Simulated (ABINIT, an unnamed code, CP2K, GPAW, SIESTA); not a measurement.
**Code comparison for Nb (Im-3m, 1 atom in the cell)**

Self-consistent single point.

```
Nb
1.0
   -1.68370     1.68370     1.68370
    1.68370    -1.68370     1.68370
    1.68370     1.68370    -1.68370
Nb
1
Cartesian
  0.00000   0.00000   0.00000
```

Shared settings, as the unnamed code writes them: kpoints.mp_grid.grid = 11 11 11; scf.occupations.method = fermi_dirac; scf.occupations.width = 0.0073 Ry. Potentials and cutoffs stand in the table.

```csv
code,model,pressure (GPa),cutoff
CP2K,"LDA (Pade form), GPW, DZVP-MOLOPT-PBE-GTH basis, GTH-PBE potentials (POTENTIAL_UZH)",-13.80,grid 500 Ry
SIESTA,"LDA PW92, numerical atomic orbitals DZP, PseudoDojo LDA standard norm-conserving potentials (rewritten from UPF to PSML)",-16.53,grid 350 Ry
unnamed code,"LDA (PW92), default PAW files made with PBE",-16.46,30.9 Ry
GPAW,"LDA (Perdew-Wang 92), GPAW PAW datasets LDA (gpaw-data 1.0.1)",-17.25,550 eV
ABINIT,"LDA (PW92), norm-conserving pseudopotentials (PseudoDojo nc-sr-04 LDA standard)",-16.39,82 Ry
```

On the unnamed code's run: spin polarisation is off.

The spread over the programs that give each value: pressure within 3.45 GPa.

CP2K and SIESTA use small atom-centred bases, whose incompleteness enters pressures, forces and empty levels differently from a plane-wave cutoff. The unnamed code's pressure is given at a fixed set of plane waves, as the other plane-wave codes print theirs. In the pressure, CP2K (by 2.66) lies more than 1 GPa from the median of the plane-wave programs.

The starting cell comes from a database of computed structures (which also holds hypothetical and non-ambient phases and stackings), without a prior relaxation at this level. Its lattice was rescaled by a random factor within 2.5 % of one.

Left out of this page: Elk and FLEUR (not drawn, or without a comparable value).

Keys are those of the unnamed code.
